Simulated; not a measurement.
**Worked sum: energy of the reaction between neutral defects in Si (diamond, Fd-3m)**

Subject: the energy of the reaction between neutral defects in Si (diamond, Fd-3m). Reaction: cell C + 216 Si (diamond) → cell A + cell B. Negative: the products are lower in energy.

A: a supercell of 216 sites of Si (diamond, Fd-3m) with P on a Si site (4 Si at 2.37 Å); an odd number of electrons; spin state with PBE: no moments.

B: a supercell of 216 sites of Si (diamond, Fd-3m) with one empty Si site amid 4 Si; spin state with PBE: run without spin.

C: a supercell of 216 sites of Si (diamond, Fd-3m) with one empty Si site amid 4 Si; P on a Si site (3 Si at 2.31 Å); the closest two of these centres are 2.3 Å apart; an odd number of electrons; spin state with PBE: net moment 1.0 μB a cell.

Setting: static, neutral cells (PAW) whose structures rest at the PBE level. The program runs with its default PAW set. The supercells are sampled at a single k-point, which for vacancy and donor levels in Si isn't converged, so the reaction energies can shift with a denser mesh or a larger cell. Other levels take these structures. The lattices are those relaxed with PBE, so at other levels the solids can be strained, which adds to the spread. Larger cells are relaxed from a start prepared with the learned potential CHGNet till forces fall under 0.03 eV/Å, which some starts already meet. A dispersion term (D3(BJ), or D4 for r2SCAN) was computed beside these levels and is taken off wherever the name lacks it. The PAW files were made for PBE and serve at the other functionals too. Space groups of crystals are read within 0.01 Å. Spin states are those reached from the starting moments, not proven ground states. Cell B has symmetry P-42m within 0.02 Å and got no random move, so less symmetric positions, which may lie lower, weren't tried. Cell C has symmetry Cm within 0.02 Å and got no random move, so less symmetric positions, which may lie lower, weren't tried.

Total energies of the cells in eV, at zero smearing width. They compare only within one column; the weights balance every element.

```
cell               atoms  weight            PBE      r2SCAN+D4
-----------------  -----  ------  -------------  -------------
A: Si:P_Si           216      +1  -137451.49321  -138180.32825
B: Si:V_Si           215      +1  -136692.62941  -137417.39495
C: Si:P_Si + V_Si    215      −1  -136813.41781  -137538.63191
Si (diamond)         216      −1  -137331.84105  -138060.51644
```

PBE: (-137451.49321) + (-136692.62941) − (-136813.41781) − (-137331.84105) = 1.136 eV.

r2SCAN+D4: (-138180.32825) + (-137417.39495) − (-137538.63191) − (-138060.51644) = 1.425 eV.

What follows from the PBE value: Per mole of the reaction as written, 1.136 eV × 96.485 = 109.6 kJ.
